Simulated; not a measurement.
Cell of ZnO-ML on WS2 (WS2 trigonal-prismatic (1H); with S of the lower layer towards O/Zn of the upper; facing atoms over hollows or bridges; ZnO-ML a predicted or substrate-bound sheet, here free; layers strained to one cell), atoms relaxed in a fixed cell without a dispersion term, so that the layers stand too far apart:

```xyz
5
Lattice="3.1594 0.0000 0.0000 -1.5797 2.7361 0.0000 0.0000 0.0000 24.4900" Properties=species:S:1:pos:R:3 pbc="T T T"
S      1.5797     0.9120     8.7723
W      0.0000     1.8241    10.3535
S      1.5797     0.9120    11.9346
Zn     0.0000     1.8241    15.8122
O      0.0000     0.0000    15.8175
```

All values below come from PBE (plane waves to 420 eV, PAW). No spin–orbit coupling. Its k-point mesh 12×12×1, Fermi–Dirac width 0.01 eV. A dipole correction is on.

Question: Give the plane-averaged electrostatic potential energy of an electron along the normal (the smooth PAW potential), about its mean over the cell, from 5 Å under the lowest atom to 5 Å over the highest.

Answer: (z (Å), V (eV)): (3.810, 3.81); (3.946, 3.81); (4.082, 3.81); (4.218, 3.81); (4.354, 3.81); (4.490, 3.81); (4.626, 3.81); (4.762, 3.81); (4.898, 3.81); (5.034, 3.81); (5.306, 3.81); (5.442, 3.81); (5.578, 3.81); (5.714, 3.80); (5.850, 3.80); (5.986, 3.80); (6.122, 3.79); (6.259, 3.79); (6.395, 3.78); (6.531, 3.76); (6.667, 3.74); (6.803, 3.70); (6.939, 3.65); (7.075, 3.56); (7.211, 3.44); (7.347, 3.24); (7.483, 2.93); (7.619, 2.45); (7.755, 1.72); (7.891, 0.57); (8.163, -3.70); (8.299, -6.14); (8.435, -7.97); (8.571, -9.09); (8.708, -9.69); (8.844, -9.98); (8.980, -10.01); (9.116, -9.75); (9.252, -9.13); (9.388, -8.49); (9.524, -8.71); (9.660, -10.24); (9.796, -12.70); (9.932, -15.32); (10.068, -17.57); (10.204, -19.09); (10.340, -19.69); (10.476, -19.29); (10.612, -17.93); (10.748, -15.80); (11.020, -10.68); (11.157, -8.91); (11.293, -8.45); (11.429, -8.99); (11.565, -9.66); (11.701, -9.99); (11.837, -10.01); (11.973, -9.77); (12.109, -9.24); (12.245, -8.24); (12.381, -6.56); (12.517, -4.20); (12.653, -1.71); (12.789, 0.27); (12.925, 1.54); (13.061, 2.33); (13.197, 2.85); (13.333, 3.17); (13.469, 3.38); (13.606, 3.50); (13.878, 3.59); (14.014, 3.57); (14.150, 3.50); (14.286, 3.38); (14.422, 3.18); (14.558, 2.88); (14.694, 2.42); (14.830, 1.70); (14.966, 0.29); (15.102, -1.95); (15.238, -5.27); (15.374, -8.98); (15.510, -12.24); (15.646, -14.67); (15.782, -15.80); (15.918, -15.39); (16.055, -13.53); (16.191, -10.60); (16.327, -7.05); (16.463, -3.37); (16.735, 1.18); (16.871, 2.18); (17.007, 2.71); (17.143, 3.09); (17.279, 3.33); (17.415, 3.50); (17.551, 3.60); (17.687, 3.68); (17.823, 3.72); (17.959, 3.76); (18.095, 3.77); (18.231, 3.79); (18.367, 3.80); (18.504, 3.81); (18.640, 3.81); (18.776, 3.81); (18.912, 3.81); (19.048, 3.81); (19.184, 3.81); (19.320, 3.82); (19.592, 3.82); (19.728, 3.82); (19.864, 3.82); (20.000, 3.82); (20.136, 3.82); (20.272, 3.82); (20.408, 3.82); (20.544, 3.82); (20.680, 3.82); (20.816, 3.82)
